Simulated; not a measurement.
# zinc-blende BN: the defect Ti on the B site + N vacancy (Ti_B+V_N)

Method: PBE, PAW (plane waves to 420 eV). The supercell holds 64 host sites (2×2×2 repeats of a cell of 8 atoms), with a 2×2×2 shifted k-point sampling for the final energies. Sites at the start: the B site; N 1.57 Å away. Finite-size correction: monopole term and site-potential alignment. Dielectric constants: PBE linear response of the host. Host gap at this level: 4.46 eV. A cell of this size leaves errors of a few tenths of an eV. PBE underestimates the host's gap, which shifts levels and can delocalise carriers. Spin–orbit coupling is left out, and no Hubbard U is applied to the open shells. Each state is the lowest found from its start.

Formation energies E_f are given with the Fermi level at the valence-band maximum. Chemical conditions: B-rich (Δμ(B) = 0.00 eV, Δμ(N) = -2.35 eV, Δμ(Ti) = -3.20 eV, bounded by TiB2 (P6/mmm); only phases computed here count, gases as isolated molecules at 0 K); N-rich (Δμ(B) = -2.35 eV, Δμ(N) = 0.00 eV, Δμ(Ti) = -3.43 eV, bounded by rock-salt TiN; only phases computed here count, gases as isolated molecules at 0 K). Reference phases: B: alpha boron, N: N2 molecule in a box, Ti: hcp Ti.

The name describes the start; the neighbours show where the atoms ended.

Charges with a result: +2, +1, 0, −1. Others weren't obtained, and one of them could lie lower, also by skipping a charge.

| charge | moment (μB) | largest move off a lattice site (Å) | neighbours of the last Ti atom of the defect at the end (Å) | image correction with alignment (eV) | E_f, B-rich (eV) | E_f, N-rich (eV) | above the lowest spin state (eV) |
|---|---|---|---|---|---|---|---|
| +2 | not spin-polarised | 0.36 | N 1.87, N 1.87, N 1.87, B 2.43, B 2.43, B 2.43 | 1.69 | 6.57 | 6.80 | 0.00 |
| +2 | 0.0 | 0.36 | N 1.87, N 1.87, N 1.87, B 2.43, B 2.43, B 2.43 | 1.69 | 6.57 | 6.80 | 0.00 |
| +1 | 1.0 | 0.48 | N 1.88, N 1.88, N 2.01, B 2.23 | 0.52 | 7.55 | 7.78 | 0.00 |
| +1 | 1.0 | 0.48 | N 1.88, N 1.88, N 2.01, B 2.23 | 0.52 | 7.55 | 7.78 | 0.00 |
| 0 | not spin-polarised | 0.62 | N 1.91, N 1.91, B 2.07, N 2.12 | 0.00 | 9.59 | 9.82 | 0.00 |
| 0 | 2.0 | 0.43 | N 1.93, N 1.93, N 1.93, B 2.29, B 2.29, B 2.29 | 0.00 | 9.93 | 10.16 | 0.34 |
| −1 | 1.0 | 0.73 | N 1.96, N 1.96, B 2.00, N 2.20, B 2.24, B 2.24 | 0.14 | 12.79 | 13.02 | 0.00 |
| −1 | 1.0 | 0.73 | N 1.96, N 1.96, B 2.00, N 2.20, B 2.24, B 2.24 | 0.14 | 12.79 | 13.02 | 0.00 |

Starting moments that weren't kept: charge +2 began with 2 μB and ended with 0.0; charge +1 began with 3 μB and ended with 1.0; charge 0 began with 4 μB and ended with 2.0; charge −1 began with 5 μB and ended with 1.0.

Transition levels above the valence-band maximum: ε(+2/+1) = 0.99 eV; ε(+1/0) = 2.04 eV; ε(0/−1) = 3.20 eV. On the lower envelope of the bound states, inside the gap: (+2/+1) at 0.99 eV; (+1/0) at 2.04 eV; (0/−1) at 3.20 eV.

Flagged in the runs: a strain field that reaches the edge of the cell.

All states together cost roughly 80 core-minutes.
